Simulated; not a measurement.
Consider this model of amorphous hafnia (Hf₁₈O₃₆). The frame is taken from the quench, at a set temperature of 300 K (mean kinetic temperature of the stretch 350 K), run with the CHGNet potential and a short-range wall. O atoms were pushed apart under 1.9 Å during the dynamics, to hinder bonds among them. The volume is set by the preparation, not predicted. It is a model cell: composition and starting density were chosen by hand, and all elements were melted together. The stretch lasted under a few ps.

```yaml
crystal:
  lattice:
    - [8.99556, 0.00000, 0.00000]
    - [0.00000, 8.99556, 0.00000]
    - [0.00000, 0.00000, 8.99556]
  atoms:
    - { symbol: Hf, position: [0.54048, 0.97228, 0.46660] }
    - { symbol: Hf, position: [0.93457, 0.36570, 0.06681] }
    - { symbol: Hf, position: [0.01501, 0.66192, 0.74293] }
    - { symbol: Hf, position: [0.49913, 0.13862, 0.97500] }
    - { symbol: Hf, position: [0.65990, 0.78141, 0.90109] }
    - { symbol: Hf, position: [0.65608, 0.64502, 0.51223] }
    - { symbol: Hf, position: [0.92199, 0.74534, 0.25833] }
    - { symbol: Hf, position: [0.29472, 0.24462, 0.26547] }
    - { symbol: Hf, position: [0.21118, 0.60462, 0.06059] }
    - { symbol: Hf, position: [0.37422, 0.45999, 0.72863] }
    - { symbol: Hf, position: [0.16630, 0.99792, 0.99869] }
    - { symbol: Hf, position: [0.72560, 0.39467, 0.76186] }
    - { symbol: Hf, position: [0.17946, 0.10087, 0.63407] }
    - { symbol: Hf, position: [0.54152, 0.51042, 0.12348] }
    - { symbol: Hf, position: [0.83530, 0.04935, 0.73184] }
    - { symbol: Hf, position: [0.64980, 0.29643, 0.39232] }
    - { symbol: Hf, position: [0.93031, 0.10162, 0.34052] }
    - { symbol: Hf, position: [0.23691, 0.74411, 0.44810] }
    - { symbol: O, position: [0.54010, 0.27400, 0.15237] }
    - { symbol: O, position: [0.97330, 0.03221, 0.55037] }
    - { symbol: O, position: [0.99777, 0.95267, 0.19478] }
    - { symbol: O, position: [0.63201, 0.92073, 0.65542] }
    - { symbol: O, position: [0.75414, 0.23408, 0.59447] }
    - { symbol: O, position: [0.72611, 0.45533, 0.00979] }
    - { symbol: O, position: [0.75416, 0.80369, 0.38251] }
    - { symbol: O, position: [0.01803, 0.70521, 0.48047] }
    - { symbol: O, position: [0.55413, 0.42426, 0.56651] }
    - { symbol: O, position: [0.79489, 0.73696, 0.06181] }
    - { symbol: O, position: [0.04254, 0.50443, 0.91167] }
    - { symbol: O, position: [0.04364, 0.05636, 0.81550] }
    - { symbol: O, position: [0.45255, 0.17917, 0.43258] }
    - { symbol: O, position: [0.34915, 0.06677, 0.13250] }
    - { symbol: O, position: [0.84994, 0.23477, 0.87349] }
    - { symbol: O, position: [0.85605, 0.81699, 0.77546] }
    - { symbol: O, position: [0.65047, 0.52043, 0.32701] }
    - { symbol: O, position: [0.86175, 0.52674, 0.65627] }
    - { symbol: O, position: [0.46830, 0.75083, 0.45076] }
    - { symbol: O, position: [0.01939, 0.54366, 0.18632] }
    - { symbol: O, position: [0.14833, 0.78159, 0.93065] }
    - { symbol: O, position: [0.52241, 0.29430, 0.82037] }
    - { symbol: O, position: [0.13106, 0.18044, 0.41003] }
    - { symbol: O, position: [0.22076, 0.31075, 0.66585] }
    - { symbol: O, position: [0.48515, 0.70390, 0.04240] }
    - { symbol: O, position: [0.70475, 0.07932, 0.35974] }
    - { symbol: O, position: [0.32167, 0.45952, 0.23486] }
    - { symbol: O, position: [0.09822, 0.21822, 0.11663] }
    - { symbol: O, position: [0.21352, 0.75156, 0.23150] }
    - { symbol: O, position: [0.67883, 0.00725, 0.95140] }
    - { symbol: O, position: [0.85679, 0.30773, 0.28606] }
    - { symbol: O, position: [0.35707, 0.47370, 0.94947] }
    - { symbol: O, position: [0.22906, 0.62764, 0.65314] }
    - { symbol: O, position: [0.58734, 0.61768, 0.74638] }
    - { symbol: O, position: [0.31892, 0.04271, 0.84971] }
    - { symbol: O, position: [0.30563, 0.94462, 0.53059] }
```

These are PBE, scalar-relativistic without spin-orbit coupling (plane waves to 420 eV, PAW) values and carry that method's errors. Sampling: the zone centre alone; Fermi-Dirac width 0.02 eV; no spin polarisation.

What static pressure (without the ions' kinetic part) does the frame have on this sampling and cutoff?

1.48 GPa

Which atoms bear the largest forces, and how large is the r.m.s. force component?

Hf7 (2.14 eV/Å along [0.31, -0.35, -0.88]), O41 (1.98 eV/Å along [0.89, 0.40, -0.21]), Hf12 (1.87 eV/Å along [-0.50, -0.76, 0.41]), Hf1 (1.79 eV/Å along [-0.14, -0.95, 0.28]), O37 (1.69 eV/Å along [0.70, -0.69, -0.19]), O53 (1.68 eV/Å along [0.82, 0.48, -0.31]), O48 (1.65 eV/Å along [-0.87, -0.08, -0.48]), Hf4 (1.60 eV/Å along [0.58, -0.51, -0.63]). The r.m.s. component is 0.68 eV/Å.
